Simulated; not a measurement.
# BAs: biaxial strain −3.00 %, plane normal [001], relaxed out of plane

Start from BAs in the zinc blende structure (space group F-43m, No. 216; a = 4.732 Å). Axes: x, y, z lie along the cube axes.

Now apply this change: biaxial strain −3.00 %, plane normal [001], relaxed out of plane (Cartesian); in-plane vectors clamped, the third vector and the atoms free.

The values are results of plane-wave PAW DFT at the LDA level (unnamed code 420 eV), scalar-relativistic without spin-orbit coupling, not measurements. Γ-centred 12×12×12 mesh, Fermi–Dirac width 0.05 eV.

The volume per atom falls by 0.59 Å³ to 12.66 Å³ and the space group becomes I-4m2 (No. 119) (base: F-43m (No. 216)). The shortest interatomic distance shrinks by 3.0 pm, from 204.9 pm to 201.9 pm and the energy rises by 26 meV/atom. The pressure (mean of the normal stresses, compression positive) goes from zero to 7.30 GPa and the band gap shrinks by 0.403 eV, from 1.11 eV to 0.70 eV. The gap character is indirect, Γ → k = (0.417, 0.417, 0) in the run's primitive reciprocal basis and the smallest direct gap decreases by 0.19 eV (3.29 eV → 3.10 eV). The electron mass changes from 1.3 mₑ along k, 0.22 mₑ across (off the special points) to 1.1 mₑ along k, 0.21 mₑ across (off the special points) and the valence-band top at Γ (three highest levels, from the VBM) goes from 0.00, 0.00, 0.00 eV to 0.00, 0.00, -0.49 eV. The valley order (the lowest conduction-band minima on the path, energy above the VBM, named in the base's zone) becomes a point along [010], about 1.0 Å⁻¹ from Γ 0.71 eV; a point along [001], about 1.0 Å⁻¹ from Γ 1.33 eV (base: a point along ⟨100⟩, about 1.1 Å⁻¹ from Γ 1.11 eV) and the out-of-plane strain is +1.56 %. The ratio −ε⊥/ε∥ is 0.52 and the mean in-plane stress (compression positive) amounts to +10.9 GPa.

Cost of the whole job for the changed cell (relaxation, final SCF and bands): very roughly 10 core-seconds.

Effective masses come from finite differences of ±0.01 Å⁻¹. Along k means along the line from Γ to the band edge. Valley positions are those of the lowest sampled points on a coarse path, so the small difference in distance from Γ between the two cells is not a resolved shift. No phonon test of stability was made. Labels are those of the standard path for the cell's own space group.
